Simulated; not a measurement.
The slab is Ru(0001), 3x3 cell, 3 layers, lowest layer fixed; cell 8.1 x 8.1 Å at 60°; about 4 Å thick over the host's atoms, 9 atoms held. Calculation: PBE-D3(BJ) (plane waves to 420 eV, PAW). Sampling: 4x4x1 k points. The slab states were run without spin polarisation. Results hold for this slab, coverage and mesh. Energies are static: no zero-point or thermal part.

Step: the adsorbed fragment of CF2 loses a further F (ending with Ru(18)-F(a2)), starting from the product of an earlier step (CF2 dissociates at its C-F bond, F on Ru and C on Ru (to a Ru site 2.7 Å from the first)). Start, atoms near the reaction:

| atom | x (Å) | y (Å) | z (Å) |
|---|---|---|---|
| Ru(0) | -0.041 | 0.012 | 5.209 |
| Ru(1) | 2.695 | 1.556 | 3.088 |
| Ru(3) | 1.348 | 2.392 | 5.143 |
| Ru(6) | 6.694 | -2.350 | 5.132 |
| Ru(7) | 1.350 | -0.774 | 3.085 |
| Ru(9) | 2.743 | 0.016 | 5.212 |
| Ru(10) | 5.400 | 1.556 | 3.055 |
| Ru(12) | 4.051 | 2.332 | 5.133 |
| Ru(15) | 1.348 | -2.383 | 5.231 |
| Ru(16) | 4.049 | -0.777 | 3.066 |
| Ru(18) | 5.400 | -0.021 | 5.129 |
| Ru(21) | 6.748 | 2.333 | 5.137 |
| Ru(24) | 4.103 | -2.350 | 5.132 |
| Ru(25) | 6.750 | -0.779 | 3.065 |
| C(a0) | 1.354 | -0.751 | 6.433 |
| F(a1) | 5.395 | 3.062 | 6.831 |
| F(a2) | 1.352 | -0.790 | 7.769 |

An image on its path:

```
atom     x (Å)   y (Å)  z (Å)
------  ------  ------  -----
Ru(0)   -0.102   0.053  5.193
Ru(1)    2.674   1.545  3.099
Ru(3)    1.322   2.406  5.139
Ru(6)    6.675  -2.359  5.127
Ru(7)    1.334  -0.778  3.083
Ru(9)    2.752   0.043  5.250
Ru(10)   5.391   1.552  3.056
Ru(12)   4.027   2.363  5.123
Ru(15)   1.337  -2.413  5.190
Ru(16)   4.026  -0.775  3.084
Ru(18)   5.365  -0.038  5.158
Ru(21)   6.729   2.347  5.154
Ru(24)   4.093  -2.374  5.129
Ru(25)   6.732  -0.774  3.089
C(a0)    1.222  -0.783  6.187
F(a1)    5.405   2.955  6.825
F(a2)    3.665   0.224  7.053
```

Q: Which atoms feel the largest forces, and does the image come before the top or after it?

A: 
| atom | Fx | Fy | Fz (eV/Å) |
|---|---|---|---|
| F(a2) | 0.55 | 0.06 | -0.17 |
| Ru(18) | -0.06 | -0.01 | 0.03 |
| C(a0) | 0.05 | 0.02 | 0.01 |
The image lies after the top, +0.33 eV over the start.
